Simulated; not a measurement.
Base system: TiB2 (space group P6/mmm, No. 191; a = 2.994 Å, c = 3.160 Å).

Calculations: plane-wave PAW DFT at the LDA level (unnamed code 420 eV), no spin-orbit coupling.

Strains are applied to the cell and any free atomic positions relax.

One change was made to it. Results:

The pressure (mean of the normal stresses, compression positive) goes from zero to -7.9 GPa; the band gap is still zero; the energy grows by 6.3 meV/atom.

What was done to the base?
A. isotropic strain −0.50 %
B. isotropic strain −1.50 %
C. isotropic strain −3.00 %
D. isotropic strain +1.00 %
E. isotropic strain +0.50 %

D, isotropic strain +1.00 %. For comparison, the energy relative to the base in the other runs: isotropic strain −0.50 % gives +1.6 meV/atom; isotropic strain −1.50 % gives +15 meV/atom; isotropic strain +0.50 % gives +1.6 meV/atom; isotropic strain −3.00 % gives +63 meV/atom.

The mesh was chosen for an insulator and is coarse for the gapless case. Stability against distortions was not tested. The final runs are not spin-polarised.
